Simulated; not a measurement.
Response to strain in CaF2

The reference is CaF2 in the fluorite structure (space group Fm-3m, No. 225).

```
CELL_PARAMETERS angstrom
      0.00000     2.75548     2.75548
      2.75548     0.00000     2.75548
      2.75548     2.75548     0.00000
ATOMIC_POSITIONS crystal
  Ca 0.00000 0.00000 0.00000
  F  0.25000 0.25000 0.25000
  F  0.75000 0.75000 0.75000
```

Cartesian axes are those of the cell as printed.

Strains are applied to the cell and any free atomic positions relax; under biaxial strain the out-of-plane vector relaxes too.

Computed with an electronic-structure code, PBE, PAW, cutoff 420 eV, no spin-orbit coupling.

Notes on the quantities. pressure: mean of the normal stresses, compression positive; energy relative to the base: free energy F.

| variant | pressure | space group | band gap | shortest interatomic distance | energy relative to the base |
|---|---|---|---|---|---|
| base | 0.00 GPa | Fm-3m (No. 225) | 7.14 eV | 2.386 Å | 0 meV/atom |
| biaxial strain −0.23 %, plane normal [001], relaxed out of plane | 0.27 GPa | I4/mmm (No. 139) | 7.16 eV | 2.384 Å | +0.1 meV/atom |
| isotropic strain −5.15 % | 17.54 GPa | Fm-3m (No. 225) | 8.13 eV | 2.263 Å | +97 meV/atom |
| tensor shear ε_xz = −0.37 % | 0.00 GPa | Immm (No. 71) | 7.14 eV | 2.382 Å | +0.1 meV/atom |

No phonon test of stability was made.
